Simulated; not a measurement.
Base system: KTaO$_{3}$ in the cubic perovskite structure (space group Pm-3m, No. 221; a = 3.952 Å). Axes: x, y, z lie along the cube axes.

Computed with DFT with LDA, PAW potentials and a 420 eV plane-wave cutoff, without spin-orbit coupling.

Base values:

| Item | Result |
|---|---|
| Smallest direct gap | 2.73 eV |

The change: the cell is stretched by 1.80 % along z with no lateral relaxation; the atoms keep their centrosymmetric sites (P4/mmm), where symmetry leaves no force on them, so no polar displacement can appear.

### Question
What happens to the smallest direct gap and energy relative to the base?

### Answer
The smallest direct gap decreases by 0.05 eV to 2.68 eV; the energy increases by 5.8 meV/atom.

With Ta present, leaving out spin-orbit coupling can change the band edges. Whether these cells are dynamically stable was not tested.
